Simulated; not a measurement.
The parent structure is BN in the h-BN type structure (space group P6_3/mmc, No. 194; a = 2.5005 Å, c = 6.4112 Å; layered, stacked along the Cartesian z axis). Axes: x lies along a and z along c of the hexagonal cell.

Calculations: PBEsol-D3(BJ) (PAW, scalar-relativistic without spin-orbit coupling).

Before the change:

```
Item                                Value
-----------------------------  ----------
Pressure                         0.00 GPa
Shortest interatomic distance  2.728 bohr
```

Modification: the cell is stretched by 5.69 % along x with no lateral relaxation; the atoms relax in the strained cell.

Problem. Predict the new pressure and shortest interatomic distance.

Solution. The pressure (mean of the normal stresses, compression positive) goes from zero to -18.20 GPa; the shortest interatomic distance grows by 0.025 bohr (2.728 bohr → 2.753 bohr).

No phonon test of stability was made.
